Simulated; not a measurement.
Time series of an NVE run of TiC (rock salt; ideal stoichiometry), cell Ti32C32, begun in the crystal structure [in the run: it stayed crystalline; density 4.64 g/cm³, volume +6 % from the start crystal's]. These are PBE (plane waves, PAW) values and carry that method's errors. Free energies are counted from the first row's. On the run's last frame a denser k-mesh moved the forces by 0.134 eV/Å rms, the static pressure by -0.28 GPa and the free energy by -12 meV/atom, which is about how far such values are converged.

| t (fs) | F − F0 (eV) | E_kin (eV) | P (GPa) |
|---|---|---|---|
| 0.0 | 0.000 | 16.250 | -1.72 |
| 76.5 | 0.949 | 15.301 | -1.03 |
| 153.0 | 3.191 | 13.077 | -0.70 |
| 229.5 | 2.157 | 14.101 | -0.87 |
| 306.0 | 1.868 | 14.395 | -1.42 |
| 382.5 | 2.703 | 13.559 | -0.28 |
| 459.0 | 3.426 | 12.844 | -0.29 |
| 535.5 | 0.387 | 15.873 | -1.21 |
| 612.0 | 1.098 | 15.157 | -1.30 |
| 688.5 | 1.108 | 15.147 | -1.45 |
| 765.0 | 2.089 | 14.175 | -0.20 |
| 841.5 | 2.406 | 13.861 | -1.05 |
| 918.0 | 2.629 | 13.639 | 0.18 |
| 994.5 | 1.410 | 14.851 | -0.75 |
| 1071.0 | 1.862 | 14.408 | -0.62 |
| 1147.5 | 2.861 | 13.407 | -0.06 |
| 1224.0 | 0.622 | 15.636 | -1.10 |
| 1300.5 | 3.848 | 12.421 | 0.74 |
| 1377.0 | 2.248 | 14.011 | -0.15 |
| 1453.5 | 2.574 | 13.688 | -0.65 |
| 1530.0 | 1.502 | 14.757 | 0.44 |
| 1606.5 | 1.360 | 14.900 | -1.52 |
| 1683.0 | 2.414 | 13.854 | 0.85 |
| 1759.5 | 2.502 | 13.761 | -0.78 |
| 1836.0 | 2.911 | 13.351 | -0.62 |
| 1912.5 | 2.333 | 13.929 | 0.64 |
| 1989.0 | 1.517 | 14.739 | -0.91 |
| 2065.5 | 2.520 | 13.743 | -1.00 |
| 2142.0 | 2.667 | 13.599 | -0.35 |
| 2218.5 | 2.383 | 13.875 | -0.52 |
| 2295.0 | 5.406 | 10.866 | 1.24 |
| 2371.5 | 3.603 | 12.666 | 0.32 |
| 2448.0 | 2.532 | 13.735 | -0.47 |
| 2524.5 | 2.041 | 14.225 | -0.41 |
| 2601.0 | 1.971 | 14.294 | 0.08 |
| 2677.5 | 2.035 | 14.227 | -0.61 |
| 2754.0 | 0.673 | 15.584 | -1.08 |
| 2830.5 | 3.729 | 12.543 | 0.08 |
| 2907.0 | 2.915 | 13.354 | 0.06 |
| 2983.5 | 0.245 | 16.015 | -1.53 |
| 3060.0 | 3.634 | 12.638 | -0.04 |
| 3136.5 | 2.522 | 13.746 | -0.27 |
| 3213.0 | 2.871 | 13.396 | -0.34 |
| 3289.5 | 4.856 | 11.420 | 0.65 |
| 3366.0 | 0.684 | 15.572 | -0.96 |
| 3442.5 | 2.553 | 13.715 | 0.12 |
| 3519.0 | 2.246 | 14.024 | -0.76 |
| 3595.5 | 2.062 | 14.201 | -0.30 |
| 3672.0 | 2.338 | 13.926 | -0.02 |
| 3748.5 | 2.088 | 14.175 | -0.65 |
| 3825.0 | 3.603 | 12.666 | 0.64 |
| 3901.5 | 2.702 | 13.570 | 0.25 |
| 3978.0 | 1.976 | 14.292 | -1.32 |
| 4054.5 | 3.528 | 12.741 | 0.73 |
| 4131.0 | 1.606 | 14.657 | 0.10 |
| 4207.5 | 0.545 | 15.710 | -0.42 |
| 4284.0 | 2.726 | 13.544 | 0.38 |
| 4360.5 | 0.918 | 15.338 | -0.34 |
| 4437.0 | 5.069 | 11.208 | 1.30 |
| 4513.5 | 3.592 | 12.672 | 1.08 |
| 4590.0 | 3.198 | 13.069 | 0.08 |
| 4666.5 | 1.384 | 14.882 | -0.64 |
| 4743.0 | 2.630 | 13.640 | -0.20 |
| 4819.5 | 2.355 | 13.908 | -0.86 |
| 4896.0 | 2.987 | 13.276 | -0.29 |
| 4972.5 | 4.420 | 11.850 | 0.66 |
| 5049.0 | 1.929 | 14.331 | -1.46 |
| 5125.5 | 4.650 | 11.626 | 0.85 |
| 5202.0 | 1.489 | 14.778 | -0.05 |

Q: Estimate the mean temperature and pressure of the run and judge its energy conservation.

A: With 3N − 3 = 189 degrees of freedom, T = 2⟨E_kin⟩/((3N − 3)k_B) = 1723 ± 1 K over all steps; mean pressure -0.42 ± 0.06 GPa; F + E_kin drifts by 0.01 meV/atom per ps, negligible against the kinetic energy of about 0.22 eV/atom.
